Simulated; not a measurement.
Structures of equal composition on the (000-1) surface of 4H silicon carbide (C plane on top): 2x2 C adatom at H3; 2x2 C adatom at T1; 2x2 C adatom at T4. The slabs share one bottom face, and each structure is named by its start. These are constructed structures in small cells; real faces may alloy, dewet or reconstruct in larger ones, and not all known structures of the face are among them. Slabs of about 11 Å, Fermi-Dirac smearing of 0.025 eV. Bottom of the slabs: H caps. Relaxed from the named starts with such symmetry as they have, on meshes of like density; energies extrapolated to zero smearing; all without spin polarisation, spin-orbit coupling or U.

Method: PBE (plane waves to 420 eV, PAW).

**Question.** Put the candidates in order of energy per 1x1 cell, lowest first, for PBE.

**Answer.** 2x2 C adatom at H3 (0.000 eV), 2x2 C adatom at T1 (0.312 eV, no gap on the mesh), 2x2 C adatom at T4 (0.324 eV, a narrow gap of 0.17 eV by band count). The last two lie so close that spin polarisation of their dangling bonds, not tried here, could swap them.
